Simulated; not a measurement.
BaFI (P4/nmm, No. 129) was calculated with HSE06 (plane waves, PAW).

The input as run:

Input:
```yaml
crystal:
  lattice:
    - [4.654, 0.0, 0.0]
    - [0.0, 4.654, 0.0]
    - [0.0, 0.0, 7.962]
  atoms:
    - { symbol: Ba, position: [0.5, 0.0, 0.1704] }
    - { symbol: Ba, position: [0.0, 0.5, 0.8296] }
    - { symbol: I, position: [0.5, 0.0, 0.6522] }
    - { symbol: I, position: [0.0, 0.5, 0.3478] }
    - { symbol: F, position: [0.0, 0.0, 0.0] }
    - { symbol: F, position: [0.5, 0.5, 0.0] }
basis:
  ecutwfc: 460
  ecutrho_ratio: 4
  xc_grid: 2
kpoints:
  mp_grid: { grid: [6, 6, 4] }
hamiltonian:
  xc: hse06
  dispersion: none
  pseudopotentials: { kind: paw }
scf:
  occupations: { method: fermi_dirac, width: 0.01 }
  convergence: { dr2_threshold: 0.0000000006 }
output:
  forces: true
  stress: true
  eigenvalues: true
```

How many irreducible k-points, plane waves at Γ does the program set up, and what pressure does the run end with?

30 irreducible k-points, 3815 plane waves at Γ; P = 0.63 GPa, so the cell is compressed and would expand at this level.

From the output:

```
WARN output.stress: scf.exx.energy_threshold = 1e-6 eV is looser than the 6e-8 eV advised for a stress under a hybrid functional (1e-8 eV for each atom of the …
Crystal: 6 atoms, lattice volume = 172.455 Å³
Basis set: ecut = 460 eV, 3815 PW (Γ), exchange–correlation on 72×72×120 points (8 copies of the dense FFT grid, shifted against one another)
Bands: 41, of which v1, the nominal top of the filled ones, is band 34 counted from 1 (33 counted from 0)
Symmetry: 16 space group operations
Space group: P4/nmm (ITA 129), of the structure as read, at distance tolerance 5.6e-5 Å
k-points: 30 of 144
SCF iter   1: F=—  HF=-28553.444659 eV  |F-HF|=—  |Δ(HF+E_count)|=         —  Δρ=9.49e-4  dr2=9.22e-4
SCF iter   2: F=—  HF=-28553.448219 eV  |F-HF|=—  |Δ(HF+E_count)|=   3.56e-3  Δρ=4.69e-4  dr2=1.51e-4
  ...
Crystal: 6 atoms, lattice volume = 172.455 Å³
Initial density: handed on by an earlier stage of this run
Crystal: 6 atoms, lattice volume = 172.455 Å³
SCF iter   6: F=—  HF=-28572.621752 eV  |F-HF|=—  |Δ(HF+E_count)|=   1.68e-8  Δρ=2.84e-6  dr2=8.99e-9
SCF iter   7: F=-28572.621752 eV  HF=-28572.621752 eV  |F-HF|=3.49e-10  |Δ(HF+E_count)|=   2.80e-9  Δρ=5.44e-7  dr2=3.77e-10
SCF 3 converged in 7 iterations: F = -28572.621752 eV  dr2 = 3.77e-10
Free energy (F): -28572.621753 eV
Internal energy: -28572.621753 eV  (E = F + TS)
E sigma→0 (E₀):  -28572.621753 eV
Fermi energy:    8.105248 eV
--- Forces (eV/Å), atoms counted from 1 ---
  atom   1  Ba    -0.00000000     0.00000000    -0.04250424
  atom   2  Ba     0.00000000     0.00000000     0.04250424
  atom   3  I      0.00000000     0.00000000    -0.03578967
  atom   4  I     -0.00000000     0.00000000     0.03578967
  atom   5  F     -0.00000000     0.00000000    -0.00000000
  atom   6  F      0.00000000     0.00000000     0.00000000
--- Stress (GPa, compression-positive) ---
        0.557916       0.000000      -0.000000
        0.000000       0.557916       0.000000
       -0.000000       0.000000       0.778808
  P = ⅓ Tr σ = 0.6315 GPa (6.315 kbar)
```

The PAW data were made under PBE.

Note: cell and atoms aren't relaxed at this level (largest force 0.04 eV/Å, pressure 0.6 GPa).
